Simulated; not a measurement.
Start from AgCl in the rock salt structure (space group Fm-3m, No. 225).

```yaml
crystal:
  lattice:
    - [0.00000, 2.80575, 2.80575]
    - [2.80575, 0.00000, 2.80575]
    - [2.80575, 2.80575, 0.00000]
  atoms:
    - { symbol: Ag, position: [0.00000, 0.00000, 0.00000] }
    - { symbol: Cl, position: [0.50000, 0.50000, 0.50000] }
```

Cartesian axes are those of the cell as printed.

Level of theory: PBE (PAW; 420 eV plane waves; spin-orbit coupling left out).

Now apply this change: the cell is scaled by 0.9800 in all directions; the atoms relax in the strained cell.

Task: Predict the stress tensor and what it implies for the stiffness.

Result: Stress of the strained cell less that of the base (GPa, compression positive):
```
   2.98    0.00    0.00
   0.00    2.98    0.00
   0.00    0.00    2.98
```

Then B = −ΔP/(ΔV/V₀) with ΔV/V₀ = -0.0588 gives secant stiffness values (nonlinear terms included at this strain): B ≈ 51 GPa.

As a check, the harmonic strain energy −½ V₀ Δσ:ε is 12 meV/atom; the computed energy rise is 11 meV/atom.

No phonon test of stability was made.
